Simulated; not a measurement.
**Effect of biaxial strain +1.50 %, plane normal [001], relaxed out of plane on W**

Start from W in the bcc (W type) structure (space group Im-3m, No. 229; a = 3.184 Å; relaxed with 0.1 eV smearing). Axes: x, y, z lie along the cube axes.

Now apply this change: tensile biaxial strain of 1.50 % in the plane normal to [001], as in epitaxy on a mismatched substrate; the out-of-plane cell vector and the atoms relax.

Computed with plane-wave PAW DFT at the PBE level (unnamed code 420 eV), spin-orbit coupling left out. Settings: 29×29×29 k-points, 0.1 eV Fermi–Dirac smearing.

| quantity | base | changed | shift |
|---|---|---|---|
| volume per atom | 16.14 Å³ | 16.44 Å³ | +0.30 Å³ |
| space group | Im-3m (No. 229) | I4/mmm (No. 139) | – |
| shortest interatomic distance | 2.757 Å | 2.775 Å | +0.0175 Å |
| energy relative to the base (free energy F) | 0 meV/atom | +12 meV/atom | +12 meV/atom |
| pressure (mean of the normal stresses, compression positive) | 0.0 GPa | -5.3 GPa | -5.3 GPa |
| band gap | zero | zero | – |
| out-of-plane strain | – | -1.12 % | – |
| ratio −ε⊥/ε∥ | – | 0.75 | – |
| mean in-plane stress (compression positive) | – | -7.9 GPa | – |

Final structure (turned so that z lies along the plane normal):

```yaml
crystal:
  lattice:
    - [3.23156, 0.00000, 0.00000]
    - [0.00000, 3.23156, 0.00000]
    - [1.61578, -1.61578, 1.57403]
  atoms:
    - { symbol: W, position: [0.00000, 0.00000, 0.00000] }
```

Cost of the whole job for the changed cell (relaxation, final SCF and bands): about 100 core-seconds (a rough figure).

No phonon test of stability was made. All final runs are without spin polarisation.
